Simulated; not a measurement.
Starting structure for a constructed model of the (111) surface of fcc Au, a layer of Os in place of the third plane (bottom of the slab: a bare face, its two planes held).

```
CELL_PARAMETERS angstrom
      2.93959     0.00000     0.00000
     -1.46980     2.54576     0.00000
      0.00000     0.00000    28.50000
ATOMIC_POSITIONS crystal
  Au 0.33333 0.66667 0.28777
  Au 0.66667 0.33333 0.37199
  Au 0.00000 0.00000 0.45621
  Os 0.33333 0.66667 0.54211
  Au 0.66667 0.33333 0.62801
  Au 0.00000 0.00000 0.71223
```

The numbers are results of PBE (plane waves to 420 eV, PAW), not measurements.

Model: 6-atom slab, 12.1 Å thick at the start, 15x15x1 mesh, Fermi-Dirac 0.1 eV, dipole correction, 2 atoms held, the rest relaxed; start symmetry kept, larger cells not searched; no spin, no spin-orbit, no U. Held atoms (counted from 1): 1, 2.

**Question.** Which atoms move most when this structure relaxes, how far, and what energy is gained?

**Answer.** the energy falls by 0.29 eV. In PBE it is, or lies within 0.01 eV a 1x1 cell of, the lowest of the 2 structures of its composition computed so far; larger cells were not tried. Moves over a fifth of the largest (Å, atoms counted from 1):

```csv
atom,Δx,Δy,Δz
Au6,0.00,0.00,-0.51
Au5,0.00,0.00,-0.50
Os4,0.00,0.00,-0.28
```

Path of the relaxation:

| step | E − E_final (eV) | largest force component (eV/Å) |
|---|---|---|
| 1 | 0.287 | 0.953 |
| 2 | 0.104 | 0.337 |
| 3 | 0.033 | 0.176 |
| 4 | 0.001 | 0.043 |
| 5 | 0.000 | 0.010 |
